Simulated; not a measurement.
Start of a relaxation of (BeSe)6/(ZnS)6 zinc blende (001) superlattice on ZnS:

```yaml
crystal:
  lattice:
    - [3.84930, 0.00000, 0.00000]
    - [0.00000, 3.84930, 0.00000]
    - [0.00000, 0.00000, 31.28471]
  atoms:
    - { symbol: Be, position: [0.00000, 0.00000, 0.00000] }
    - { symbol: Se, position: [0.50000, 0.00000, 0.03983] }
    - { symbol: Be, position: [0.50000, 0.50000, 0.07967] }
    - { symbol: Se, position: [0.00000, 0.50000, 0.11950] }
    - { symbol: Be, position: [0.00000, 0.00000, 0.15934] }
    - { symbol: Se, position: [0.50000, 0.00000, 0.19917] }
    - { symbol: Be, position: [0.50000, 0.50000, 0.23901] }
    - { symbol: Se, position: [0.00000, 0.50000, 0.27884] }
    - { symbol: Be, position: [0.00000, 0.00000, 0.31868] }
    - { symbol: Se, position: [0.50000, 0.00000, 0.35851] }
    - { symbol: Be, position: [0.50000, 0.50000, 0.39835] }
    - { symbol: Se, position: [0.00000, 0.50000, 0.43818] }
    - { symbol: Zn, position: [0.00000, 0.00000, 0.47985] }
    - { symbol: S, position: [0.50000, 0.00000, 0.52335] }
    - { symbol: Zn, position: [0.50000, 0.50000, 0.56685] }
    - { symbol: S, position: [0.00000, 0.50000, 0.61035] }
    - { symbol: Zn, position: [0.00000, 0.00000, 0.65384] }
    - { symbol: S, position: [0.50000, 0.00000, 0.69734] }
    - { symbol: Zn, position: [0.50000, 0.50000, 0.74084] }
    - { symbol: S, position: [0.00000, 0.50000, 0.78434] }
    - { symbol: Zn, position: [0.00000, 0.00000, 0.82784] }
    - { symbol: S, position: [0.50000, 0.00000, 0.87134] }
    - { symbol: Zn, position: [0.50000, 0.50000, 0.91483] }
    - { symbol: S, position: [0.00000, 0.50000, 0.95833] }
```

Computed with PBE (plane waves to 420 eV, PAW). Spin–orbit coupling is left out. Its k-point mesh 6×6×1, Fermi–Dirac width 0.01 eV.

Held fixed: cell quantities a, b, angles; free forces relaxed under 0.02 eV/Å.

Task: What does it relax into, and how much energy is released?

Result: The energy falls by 0.269 eV, and the end has space group Pmm2, which the start had and the run cannot lower.

```yaml
crystal:
  lattice:
    - [3.84930, 0.00000, 0.00000]
    - [0.00000, 3.84930, 0.00000]
    - [0.00000, 0.00000, 31.22030]
  atoms:
    - { symbol: Be, position: [0.00000, 0.00000, 0.99726] }
    - { symbol: Se, position: [0.50000, 0.00000, 0.03702] }
    - { symbol: Be, position: [0.50000, 0.50000, 0.07667] }
    - { symbol: Se, position: [0.00000, 0.50000, 0.11643] }
    - { symbol: Be, position: [0.00000, 0.00000, 0.15617] }
    - { symbol: Se, position: [0.50000, 0.00000, 0.19590] }
    - { symbol: Be, position: [0.50000, 0.50000, 0.23564] }
    - { symbol: Se, position: [0.00000, 0.50000, 0.27537] }
    - { symbol: Be, position: [0.00000, 0.00000, 0.31510] }
    - { symbol: Se, position: [0.50000, 0.00000, 0.35485] }
    - { symbol: Be, position: [0.50000, 0.50000, 0.39471] }
    - { symbol: Se, position: [0.00000, 0.50000, 0.43379] }
    - { symbol: Zn, position: [0.00000, 0.00000, 0.48262] }
    - { symbol: S, position: [0.50000, 0.00000, 0.52620] }
    - { symbol: Zn, position: [0.50000, 0.50000, 0.56985] }
    - { symbol: S, position: [0.00000, 0.50000, 0.61344] }
    - { symbol: Zn, position: [0.00000, 0.00000, 0.65704] }
    - { symbol: S, position: [0.50000, 0.00000, 0.70063] }
    - { symbol: Zn, position: [0.50000, 0.50000, 0.74422] }
    - { symbol: S, position: [0.00000, 0.50000, 0.78781] }
    - { symbol: Zn, position: [0.00000, 0.00000, 0.83139] }
    - { symbol: S, position: [0.50000, 0.00000, 0.87498] }
    - { symbol: Zn, position: [0.50000, 0.50000, 0.91856] }
    - { symbol: S, position: [0.00000, 0.50000, 0.96259] }
```
